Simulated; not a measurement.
A structure of antipolar orthorhombic HfO2 with two Sc and one O vacancy, 48 sites off equilibrium:

```xyz
47
Lattice="10.2116 0.0000 0.0000 0.0000 10.0935 0.0000 0.0000 0.0000 5.2687" Properties=species:S:1:pos:R:3 pbc="T T T"
Sc     3.9703     1.2679     2.3347
Hf     8.9511     1.1665     2.4447
Hf     1.1134     8.8258     2.6899
Hf     6.3267     8.9000     2.8273
Hf     3.8530     8.8383     5.1767
Hf     8.9255     8.9661     5.0819
Sc     1.2610     1.2767     0.3352
Hf     6.3906     1.1413     0.1820
Hf     1.3063     3.8646     2.8423
Hf     6.4222     3.8678     2.8215
Hf     3.8272     6.1618     2.4638
Hf     8.8972     6.1959     2.4363
Hf     1.2530     6.2059     0.1770
Hf     6.3826     6.1964     0.1785
Hf     3.8439     3.8277     5.0530
Hf     8.9868     3.8492     5.0729
O      5.1094     4.8150     1.3752
O     10.2263     4.8806     1.3441
O      0.0106     5.2996     3.8785
O      5.1250     5.2434     3.9021
O      2.5676     5.3137     4.0001
O      7.6780     5.2644     4.0049
O      2.5494     4.8163     1.2361
O      7.6722     4.8346     1.2550
O      7.6359     0.2105     3.8949
O      2.5500     9.8861     1.5692
O      7.6587     9.8712     1.3716
O     -0.0449     9.8821     1.2741
O      5.1476     9.8382     1.2761
O      4.9387     0.1826     4.0421
O     10.3374     0.1944     3.9825
O      3.1183     2.9036     3.3012
O      8.2738     2.9126     3.3116
O      1.9516     7.1521     1.9069
O      7.0256     7.1758     1.9684
O      4.5082     7.1601     0.7033
O      9.6439     7.2446     0.6909
O      0.6069     2.9676     4.6158
O      5.7132     2.8755     4.5537
O      0.5325     2.1978     1.9922
O      5.8008     2.1522     1.9071
O      4.5025     7.8961     3.3491
O      9.5243     7.9419     3.3016
O      1.9684     8.1592     4.5410
O      7.0210     7.9629     4.6219
O      3.1793     2.1161     0.6105
O      8.2951     2.1134     0.6590
```

All values below come from PBE (plane waves to 420 eV, PAW). Scalar-relativistic, without spin–orbit coupling. Its k-point mesh 2×2×4, Fermi–Dirac width 0.01 eV.

Q: What forces act on the atoms (eV/Å, in the order given), and what is the pressure?

A: 
```json
[
 {"atom": "Sc1", "Fx": "-0.006", "Fy": "0.139", "Fz": "-0.070"},
 {"atom": "Hf2", "Fx": "-0.057", "Fy": "-0.029", "Fz": "0.049"},
 {"atom": "Hf3", "Fx": "-0.052", "Fy": "0.089", "Fz": "-0.102"},
 {"atom": "Hf4", "Fx": "0.095", "Fy": "0.123", "Fz": "0.072"},
 {"atom": "Hf5", "Fx": "0.123", "Fy": "-0.113", "Fz": "0.107"},
 {"atom": "Hf6", "Fx": "0.127", "Fy": "0.088", "Fz": "0.041"},
 {"atom": "Sc7", "Fx": "-0.290", "Fy": "0.157", "Fz": "0.342"},
 {"atom": "Hf8", "Fx": "-0.111", "Fy": "-0.105", "Fz": "-0.120"},
 {"atom": "Hf9", "Fx": "-0.233", "Fy": "0.094", "Fz": "-0.105"},
 {"atom": "Hf10", "Fx": "-0.077", "Fy": "0.134", "Fz": "0.040"},
 {"atom": "Hf11", "Fx": "0.074", "Fy": "-0.100", "Fz": "0.040"},
 {"atom": "Hf12", "Fx": "0.096", "Fy": "-0.180", "Fz": "-0.016"},
 {"atom": "Hf13", "Fx": "0.087", "Fy": "-0.064", "Fz": "-0.054"},
 {"atom": "Hf14", "Fx": "0.110", "Fy": "-0.105", "Fz": "-0.035"},
 {"atom": "Hf15", "Fx": "-0.123", "Fy": "0.197", "Fz": "0.127"},
 {"atom": "Hf16", "Fx": "-0.158", "Fy": "-0.001", "Fz": "0.056"},
 {"atom": "O17", "Fx": "0.007", "Fy": "-0.082", "Fz": "0.012"},
 {"atom": "O18", "Fx": "-0.004", "Fy": "-0.039", "Fz": "0.081"},
 {"atom": "O19", "Fx": "0.015", "Fy": "0.120", "Fz": "-0.092"},
 {"atom": "O20", "Fx": "0.040", "Fy": "0.043", "Fz": "-0.056"},
 {"atom": "O21", "Fx": "0.050", "Fy": "0.092", "Fz": "0.084"},
 {"atom": "O22", "Fx": "0.023", "Fy": "0.088", "Fz": "0.049"},
 {"atom": "O23", "Fx": "0.059", "Fy": "-0.071", "Fz": "-0.052"},
 {"atom": "O24", "Fx": "-0.045", "Fy": "-0.130", "Fz": "-0.063"},
 {"atom": "O25", "Fx": "-0.036", "Fy": "0.123", "Fz": "-0.078"},
 {"atom": "O26", "Fx": "0.093", "Fy": "0.014", "Fz": "0.169"},
 {"atom": "O27", "Fx": "0.011", "Fy": "-0.149", "Fz": "0.086"},
 {"atom": "O28", "Fx": "0.093", "Fy": "0.058", "Fz": "-0.121"},
 {"atom": "O29", "Fx": "-0.109", "Fy": "0.022", "Fz": "-0.054"},
 {"atom": "O30", "Fx": "-0.220", "Fy": "0.113", "Fz": "-0.013"},
 {"atom": "O31", "Fx": "0.215", "Fy": "0.128", "Fz": "-0.045"},
 {"atom": "O32", "Fx": "0.132", "Fy": "-0.282", "Fz": "-0.039"},
 {"atom": "O33", "Fx": "0.039", "Fy": "0.010", "Fz": "-0.019"},
 {"atom": "O34", "Fx": "0.021", "Fy": "0.043", "Fz": "0.098"},
 {"atom": "O35", "Fx": "-0.027", "Fy": "-0.029", "Fz": "-0.059"},
 {"atom": "O36", "Fx": "-0.010", "Fy": "0.043", "Fz": "-0.079"},
 {"atom": "O37", "Fx": "-0.076", "Fy": "0.010", "Fz": "-0.020"},
 {"atom": "O38", "Fx": "0.191", "Fy": "-0.145", "Fz": "-0.042"},
 {"atom": "O39", "Fx": "0.045", "Fy": "0.003", "Fz": "-0.007"},
 {"atom": "O40", "Fx": "0.136", "Fy": "-0.098", "Fz": "-0.160"},
 {"atom": "O41", "Fx": "-0.060", "Fy": "-0.115", "Fz": "-0.027"},
 {"atom": "O42", "Fx": "-0.097", "Fy": "-0.020", "Fz": "0.075"},
 {"atom": "O43", "Fx": "-0.051", "Fy": "0.006", "Fz": "0.094"},
 {"atom": "O44", "Fx": "0.031", "Fy": "0.276", "Fz": "-0.068"},
 {"atom": "O45", "Fx": "0.030", "Fy": "-0.039", "Fz": "-0.006"},
 {"atom": "O46", "Fx": "-0.030", "Fy": "-0.345", "Fz": "0.004"},
 {"atom": "O47", "Fx": "-0.069", "Fy": "0.029", "Fz": "-0.022"}
]
```

Pressure: 0.38 GPa.
